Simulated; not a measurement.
RbCdF3 (Pm-3m, No. 221, 5 atoms in the cell; start mp-6951), treated with PBEsol (plane waves, PAW).

Run with plane-wave cutoff 500 eV, 10×10×10 k mesh, Fermi–Dirac smearing 0.05 eV, scalar-relativistic PAW data made under PBE.

Cell (relaxed at this level):

```
CELL_PARAMETERS angstrom
      4.41090     0.00000     0.00000
      0.00000     4.41090     0.00000
      0.00000     0.00000     4.41090
ATOMIC_POSITIONS crystal
  Rb 0.00000 0.00000 0.00000
  Cd 0.50000 0.50000 0.50000
  F  0.00000 0.50000 0.50000
  F  0.50000 0.00000 0.50000
  F  0.50000 0.50000 0.00000
```

**Question.** What does this level give for the band gap?

**Answer.** 
- band gap = 3.05 eV (on the SCF k mesh)

Note: the relaxation could not lower the start's symmetry, so the cell can be a saddle point above a distorted one.

Spin–orbit coupling is not included.

Computed values are for the static lattice.

Cost on a shared machine: about 30 core-seconds (a rough figure).

A start named mp-… is a Materials Project structure, which need not be a measured phase.

The program is a code for electronic structure.
